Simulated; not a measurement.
Reactions and rearrangements of defects in Al (fcc): r2SCAN from PBE

Each row is products less reactants, or the first named less the second. Where a vacancy forms, the Al atom removed goes to bulk fcc Al at the same level. Values in eV. V_X is an empty X site, X_Y an X atom on a Y site, X_i an atom off the sites. For a vacancy, "amid 12 Al" counts the neighbouring sites of the perfect crystal; in these pairs the solute sits on one of them, which leaves 11 Al. Rows that turn metallic or change their spin order or moment between the two levels are left out.

Plane-wave PAW calculations with the program, its default PAW set, cutoff 420 eV, 500 eV for r2SCAN. The structures are at rest with PBE, within the held lattices; other levels are single points on them. Neutral cells; Fermi-Dirac smearing of at most 0.10 eV in the solids, energies taken to zero width. The lattices are those relaxed with PBE, so at other levels the solids can be strained, which adds to the spread. A dispersion term (D3(BJ), or D4 for r2SCAN) was computed beside these levels and is taken off wherever the name lacks it. Static lattices, no vibrational contributions. Spin-orbit coupling is left out. No Hubbard U is applied. Values are for these cell sizes.
- A cell is symmetric and got no random move, so less symmetric positions weren't tried (all rows).
- A relaxation starts from a structure prepared with the learned potential CHGNet (all rows).
- A relaxation runs on a coarser mesh than the energies (all rows).

| system | spin state with PBE | PBE | r2SCAN |
|---|---|---|---|
| 1. [Ti_Al] → [Ti_Al + V_Al; V_Al amid 12 Al; 2.9 Å apart], 64 sites | solids without spin | 0.95 | 1.13 |
| 2. [Au_Al] → [Au_Al + V_Al; V_Al amid 12 Al; 2.8 Å apart], 64 sites | solids without spin | 0.51 | 0.66 |
| 3. [Ag_Al] → [Ag_Al + V_Al; V_Al amid 12 Al; 2.8 Å apart], 64 sites | solids without spin | 0.57 | 0.74 |
| 4. [Nb_Al] → [Nb_Al + V_Al; V_Al amid 12 Al; 2.9 Å apart], 64 sites | solids without spin | 0.98 | 1.17 |
| 5. Al:Cl_i (Cl_i amid 4 Al) less Al:Cl_i (Cl_i amid 6 Al), 64 sites | solids without spin | -0.85 | ___ |
| 6. [W_Al] → [V_Al + W_Al; V_Al amid 12 Al; 3.0 Å apart], 64 sites | solids without spin | 0.94 | 1.14 |
| 7. Al:O_i (O_i amid 4 Al) less Al:O_i (O_i amid 6 Al), 32 sites | solids without spin | -1.42 | -1.70 |
| 8. [Ta_Al] → [Ta_Al + V_Al; V_Al amid 12 Al; 2.9 Å apart], 64 sites | solids without spin | 0.98 | 1.17 |

Task: Fit a straight line of the r2SCAN value against the PBE value to the complete rows and predict the withheld entry. Take the line through the origin.

Result: With x = the PBE value and y = the r2SCAN value, the seven complete rows give Σx = 3.51, Σy = 4.31, Σx² = 6.3083, Σxy = 7.6107. A row's sign hangs on the direction in which it is written, so the line goes through the origin, with slope b = Σxy/Σx² = 1.206. The fitted rows themselves scatter about the line by 0.03 eV (root mean square; median size 0.01), most for row 3 (0.05). For row 5, x = -0.85 gives y = (1.206) × (-0.85) = -1.03 eV. The run itself gives -1.12 eV, so the line misses by 0.09 eV.
